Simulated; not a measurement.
Step by step: energy of configuration A over configuration B

This concerns the energy of configuration A over configuration B. The value is E(A) − E(B).

A: a slab of TiN (rock salt, Fm-3m) cut along (111), 45 atoms, hexagonal cell of 6.01 Å (31.2 Å²), symmetry Cm, 13.2 Å thick under 16 Å of vacuum, in-plane vectors held at the crystal's; planes from bottom to top: Ti4 | N4 | Ti4 | N4 | Ti4 | N4 | Ti4 | N4 | Ti4 | N3O | Ti4 | N, its two faces unlike (dipole correction applied); added, foreign or displaced atoms, above the top plane and within the planes: N bound to 3 Ti at 1.93–1.96 Å; O bound to 6 Ti at 2.07–2.19 Å; partly filled levels (a metallic host or states in the gap) with PBE; spin state with PBE: parallel moments, net moment 2.2 μB a cell.

B: a slab of TiN (rock salt, Fm-3m) cut along (111), 45 atoms, hexagonal cell of 6.01 Å (31.2 Å²), symmetry P3m1, 13.2 Å thick under 16 Å of vacuum, in-plane vectors held at the crystal's; planes from bottom to top: Ti4 | N4 | Ti4 | N4 | Ti4 | N4 | Ti4 | N4 | Ti4 | N4 | Ti4 | O, its two faces unlike (dipole correction applied); added, foreign or displaced atoms, above the top plane: O bound to 3 Ti at 1.99 Å; partly filled levels (a metallic host or states in the gap) with PBE; spin state with PBE: parallel moments, net moment 3.4 μB a cell.

Method: PAW, neutral cells at 0 K with nuclei at rest, on structures from PBE. The program runs with its default PAW set. Other levels take these structures. The lattices are those relaxed with PBE, so at other levels the solids can be strained, which adds to the spread. Larger cells are relaxed from a start prepared with the learned potential CHGNet, on a coarser mesh till forces fall under 0.03 eV/Å, which some starts already meet. A dispersion term (D3(BJ), or D4 for r2SCAN) was computed beside these levels and is taken off wherever the name lacks it. No search over spin orders was made beyond those shown.

Total energies of the cells in eV, at zero smearing width. They compare only within one column; the weights balance every element.

```csv
cell,atoms,weight,PBE,PBE+D3(BJ)
A: TiN(111) slab with N + O,45,+1,-68302.99942,-68321.18372
B: TiN(111) slab with O,45,−1,-68304.63386,-68322.86055
```

PBE: (-68302.99942) − (-68304.63386) = 1.634 eV.

PBE+D3(BJ): (-68321.18372) − (-68322.86055) = 1.677 eV.
